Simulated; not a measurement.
An ideal cubic perovskite cell is held by its symmetry; such compounds can tilt or shift off centre at room temperature.

```xyz
5
Lattice="3.9691 0.0000 0.0000 0.0000 3.9691 0.0000 0.0000 0.0000 3.9691" Properties=species:S:1:pos:R:3 pbc="T T T"
Ti     1.9845     1.9845     1.9845
Pb     0.0000     0.0000     0.0000
O      1.9845     0.0000     1.9845
O      0.0000     1.9845     1.9845
O      1.9845     1.9845     0.0000
```

Space group of this cell: Pm-3m, cubic perovskite. The cell is taken as given; by r2SCAN its mean pressure is -4.7 GPa.

These are r2SCAN (plane waves, PAW) values and carry that method's errors.

The current runs along the normal of the first two printed vectors; no spin-orbit coupling. Scaled by the factor s: the length along the current (ions clamped). Meshes 8×8×8 and 8×8 across the current in all rows.

| s | mean pressure (GPa) | slowest mid-gap decay constant κ (1/Å) |
|---|---|---|
| 0.97 | 1.2 | ? |
| 1.00 | -4.7 | 0.202 |
| 1.03 | -9.2 | 0.222 |

Q: Take the slope of the slowest mid-gap decay constant κ against ln s from the two given rows, extrapolate to s = 0.97, and say what the run there gives.

A: Slope = (0.222 − 0.202) / ln 1.03 = 0.677 1/Å. The line gives 0.202 + (0.677) × ln 0.97 = 0.181 1/Å. The run gives 0.184 1/Å, 0.003 1/Å over the line, 13 % of the predicted step.
